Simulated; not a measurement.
Gap of wurtzite MgSe, (11-20) cell, strained to MgS (MgSe held in this type, which need not be the stable form; held in plane at the lattice of MgS), on one geometry relaxed at PBE.

Methods: r2SCAN (plane waves to 500 eV, PAW); HSE06 (plane waves to 420 eV, PAW). Geometries and values that name no level are of the first. Scalar-relativistic, without spin–orbit coupling. Its k-point mesh 5×5×7, Fermi–Dirac width 0.01 eV. HSE06 ran on meshes of its own (3×3×5); its edges and gaps are taken over the mesh and over extra points off it, mostly where PBE has its edges.

```
level   gap (eV)
------  --------
r2SCAN         ?
HSE06       3.40
```

**Question.** What belongs in the gaps?

**Answer.** 
- r2SCAN, gap (eV): 3.13
